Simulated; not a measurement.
Unnamed-code run on V2GeC (P6_3/mmc, 8 atoms in the cell): self-consistent single point.

Method of the run: PBEsol, PAW files made with PBE (plane waves; the unnamed code).

```xyz
8
Lattice="3.0053 0.0000 0.0000 -1.5026 2.6027 0.0000 0.0000 0.0000 12.0236" Properties=species:S:1:pos:R:3 pbc="T T T"
V      1.5026     0.8676     7.0837
V      0.0000     1.7351     4.9399
V      0.0000     1.7351     1.0719
V      1.5026     0.8676    10.9517
Ge     1.5026     0.8676     3.0059
Ge     0.0000     1.7351     9.0177
C      0.0000     0.0000     6.0118
C      0.0000     0.0000     0.0000
```

Reference input (self-consistent single point, DFT, LDA (PW92), plane waves, PAW files made with PBE): kpoints.mp_grid.grid = 9 9 2; hamiltonian.xc = lda; hamiltonian.pseudopotentials = {kind: paw} (the program's default PAW files); scf.occupations.method = fermi_dirac; scf.occupations.width = 0.05 eV. This run's input differs from it in these lines:

Unnamed-code input:
```diff
@@ -18,3 +18,3 @@
 hamiltonian:
-  xc: lda
+  xc: pbesol
   pseudopotentials: { paw: { folder: ./paw }, kind: paw }
```

The program printed (abridged):

```
SCF iter   1: F=—  HF=-20549.908843 eV  |F-HF|=—  |Δ(HF+E_count)|=         —  Δρ=8.26e-2  dr2=1.90e1  ethr=3.10e-3  ⟨swp⟩=5.6  Hψ=3912  notcnv=0
all-band conjugate gradients solve this SCF's bands
preconditioner: auto → Kerker (q_TF=auto, 2.698 Å⁻¹)
SCF iter   2: F=—  HF=-20547.408339 eV  |F-HF|=—  |Δ(HF+E_count)|=    2.50e0  Δρ=3.93e-2  dr2=6.85e0  ethr=3.10e-3  ⟨swp⟩=2.9  Hψ=2371  notcnv=0  defer=5
   [... lines left out ...]
SCF iter   7: F=—  HF=-20546.161350 eV  |F-HF|=—  |Δ(HF+E_count)|=   2.36e-4  Δρ=2.89e-4  dr2=8.19e-5  ethr=9.58e-7  ⟨swp⟩=2.0  Hψ=1673  notcnv=0  defer=4
SCF iter   8: F=—  HF=-20546.161343 eV  |F-HF|=—  |Δ(HF+E_count)|=   6.77e-6  Δρ=5.18e-5  dr2=3.34e-6  ethr=9.31e-8  ⟨swp⟩=2.0  Hψ=1902  notcnv=0  defer=4
SCF iter   9: F=—  HF=-20546.161342 eV  |F-HF|=—  |Δ(HF+E_count)|=   7.03e-7  Δρ=1.67e-5  dr2=2.36e-7  ethr=3.79e-9  ⟨swp⟩=2.1  Hψ=1982  notcnv=0  defer=4
SCF iter  10: F=-20546.161342 eV  HF=-20546.161342 eV  |F-HF|=9.46e-9  |Δ(HF+E_count)|=   3.99e-8  Δρ=3.83e-6  dr2=1.33e-8  ethr=1.14e-10  ⟨swp⟩=6.8  Hψ=4731  notcnv=0
SCF 1 converged in 10 iterations: F = -20546.161342 eV  dr2 = 1.33e-8
Free energy (F): -20546.161342 eV
Internal energy: -20546.116116 eV  (E = F + TS)
E sigma→0 (E₀):  -20546.138729 eV
Entropy (-TS):   -0.045226 eV (-5.653 meV/atom)
Fermi energy:    16.062120 eV
--- Forces (eV/Å), atoms counted from 1 ---
  atom   1  V     -0.00000000    -0.00000000    -0.27717348
  atom   2  V      0.00000000     0.00000000     0.27717348
  atom   3  V     -0.00000000     0.00000000    -0.27717348
  atom   4  V     -0.00000000    -0.00000000     0.27717348
  atom   5  Ge     0.00000000    -0.00000000     0.00000000
  atom   6  Ge     0.00000000     0.00000000    -0.00000000
  atom   7  C      0.00000000    -0.00000000     0.00000000
  atom   8  C     -0.00000000    -0.00000000     0.00000000
--- Stress (GPa, compression-positive) ---
       -5.299322       0.000000       0.000000
        0.000000      -5.299322       0.000000
        0.000000       0.000000      -3.312594
  P = ⅓ Tr σ = -4.6371 GPa (-46.371 kbar)
  The stress holds the Pulay correction. Without it, at fixed plane waves, as pw.x and ABINIT print it: P = -4.8769 GPa
```

The run converged in 10 iterations. Against the reference run the pressure goes from -9.82 to -4.64 GPa and the largest force goes from 0.398 to 0.277 eV/Å.

The starting cell comes from a database of computed structures (which also holds hypothetical and non-ambient phases and stackings), without a prior relaxation at this level. Spin polarisation is off. With a pressure of about -5 GPa the cell is away from its equilibrium volume at this level. The unnamed code's pressure includes its estimate of the finite-basis (Pulay) stress.
